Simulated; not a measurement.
Start of a relaxation of (PbS)9/(PbSe)7 rock salt (001) superlattice on PbSe:

```yaml
crystal:
  lattice:
    - [4.39734, 0.00000, 0.00000]
    - [0.00000, 4.39734, 0.00000]
    - [0.00000, 0.00000, 48.10889]
  atoms:
    - { symbol: Pb, position: [0.00000, 0.00000, 0.00000] }
    - { symbol: S, position: [0.50000, 0.50000, 0.00000] }
    - { symbol: Pb, position: [0.50000, 0.50000, 0.06088] }
    - { symbol: S, position: [0.00000, 0.00000, 0.06088] }
    - { symbol: Pb, position: [0.00000, 0.00000, 0.12175] }
    - { symbol: S, position: [0.50000, 0.50000, 0.12175] }
    - { symbol: Pb, position: [0.50000, 0.50000, 0.18263] }
    - { symbol: S, position: [0.00000, 0.00000, 0.18263] }
    - { symbol: Pb, position: [0.00000, 0.00000, 0.24350] }
    - { symbol: S, position: [0.50000, 0.50000, 0.24350] }
    - { symbol: Pb, position: [0.50000, 0.50000, 0.30438] }
    - { symbol: S, position: [0.00000, 0.00000, 0.30438] }
    - { symbol: Pb, position: [0.00000, 0.00000, 0.36525] }
    - { symbol: S, position: [0.50000, 0.50000, 0.36525] }
    - { symbol: Pb, position: [0.50000, 0.50000, 0.42613] }
    - { symbol: S, position: [0.00000, 0.00000, 0.42613] }
    - { symbol: Pb, position: [0.00000, 0.00000, 0.48700] }
    - { symbol: S, position: [0.50000, 0.50000, 0.48700] }
    - { symbol: Pb, position: [0.50000, 0.50000, 0.54974] }
    - { symbol: Se, position: [0.00000, 0.00000, 0.54974] }
    - { symbol: Pb, position: [0.00000, 0.00000, 0.61432] }
    - { symbol: Se, position: [0.50000, 0.50000, 0.61432] }
    - { symbol: Pb, position: [0.50000, 0.50000, 0.67891] }
    - { symbol: Se, position: [0.00000, 0.00000, 0.67891] }
    - { symbol: Pb, position: [0.00000, 0.00000, 0.74350] }
    - { symbol: Se, position: [0.50000, 0.50000, 0.74350] }
    - { symbol: Pb, position: [0.50000, 0.50000, 0.80809] }
    - { symbol: Se, position: [0.00000, 0.00000, 0.80809] }
    - { symbol: Pb, position: [0.00000, 0.00000, 0.87268] }
    - { symbol: Se, position: [0.50000, 0.50000, 0.87268] }
    - { symbol: Pb, position: [0.50000, 0.50000, 0.93727] }
    - { symbol: Se, position: [0.00000, 0.00000, 0.93727] }
```

Level of theory: PBE (plane waves to 420 eV, PAW). Scalar-relativistic, without spin–orbit coupling. Its k-point mesh 7×7×1, Fermi–Dirac width 0.01 eV.

Held fixed: cell quantities a, b, angles; free forces relaxed under 0.02 eV/Å.

Task: What does it relax into, and how much energy is released?

Result: The energy falls by 0.061 eV, and the end has space group P4/mmm, which the start had and the run cannot lower.

```yaml
crystal:
  lattice:
    - [4.39734, 0.00000, 0.00000]
    - [0.00000, 4.39734, 0.00000]
    - [0.00000, 0.00000, 48.58596]
  atoms:
    - { symbol: Pb, position: [0.00000, 0.00000, 0.99872] }
    - { symbol: S, position: [0.50000, 0.50000, 0.99820] }
    - { symbol: Pb, position: [0.50000, 0.50000, 0.05947] }
    - { symbol: S, position: [0.00000, 0.00000, 0.05960] }
    - { symbol: Pb, position: [0.00000, 0.00000, 0.12091] }
    - { symbol: S, position: [0.50000, 0.50000, 0.12091] }
    - { symbol: Pb, position: [0.50000, 0.50000, 0.18220] }
    - { symbol: S, position: [0.00000, 0.00000, 0.18219] }
    - { symbol: Pb, position: [0.00000, 0.00000, 0.24350] }
    - { symbol: S, position: [0.50000, 0.50000, 0.24350] }
    - { symbol: Pb, position: [0.50000, 0.50000, 0.30480] }
    - { symbol: S, position: [0.00000, 0.00000, 0.30482] }
    - { symbol: Pb, position: [0.00000, 0.00000, 0.36610] }
    - { symbol: S, position: [0.50000, 0.50000, 0.36609] }
    - { symbol: Pb, position: [0.50000, 0.50000, 0.42753] }
    - { symbol: S, position: [0.00000, 0.00000, 0.42740] }
    - { symbol: Pb, position: [0.00000, 0.00000, 0.48828] }
    - { symbol: S, position: [0.50000, 0.50000, 0.48881] }
    - { symbol: Pb, position: [0.50000, 0.50000, 0.55081] }
    - { symbol: Se, position: [0.00000, 0.00000, 0.55177] }
    - { symbol: Pb, position: [0.00000, 0.00000, 0.61568] }
    - { symbol: Se, position: [0.50000, 0.50000, 0.61528] }
    - { symbol: Pb, position: [0.50000, 0.50000, 0.67940] }
    - { symbol: Se, position: [0.00000, 0.00000, 0.67953] }
    - { symbol: Pb, position: [0.00000, 0.00000, 0.74350] }
    - { symbol: Se, position: [0.50000, 0.50000, 0.74350] }
    - { symbol: Pb, position: [0.50000, 0.50000, 0.80761] }
    - { symbol: Se, position: [0.00000, 0.00000, 0.80747] }
    - { symbol: Pb, position: [0.00000, 0.00000, 0.87133] }
    - { symbol: Se, position: [0.50000, 0.50000, 0.87173] }
    - { symbol: Pb, position: [0.50000, 0.50000, 0.93619] }
    - { symbol: Se, position: [0.00000, 0.00000, 0.93523] }
```
